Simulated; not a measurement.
Functionals compared on a 2x2 cell of the (110) surface of RuAl (cut with top plane Al + Ru), in the program (plane waves, PAW). The structure was relaxed with PBE; the other rows are single points on it. Cutoff 420 eV (500 eV for r2SCAN).

Slab: 32 atoms, 6.3 Å thick at the start (thin: gaps and levels are the slab's own); k 5x4x1, smearing 0.1 eV, dipole-corrected; 16 atoms held, the rest relaxed; symmetry of the start imposed; no spin, no spin-orbit, no U. These notes are the PBE run's.

| functional | work function of the top face (eV) | rough cost of the single point |
|---|---|---|
| PBE | 4.71 | – |
| RPBE | 4.58 | very roughly 3 core-minutes |
| r2SCAN | ? | roughly 6 core-minutes |

Complete the blanks.


- r2SCAN, work function of the top face (eV): 4.75

The program is an electronic-structure code.
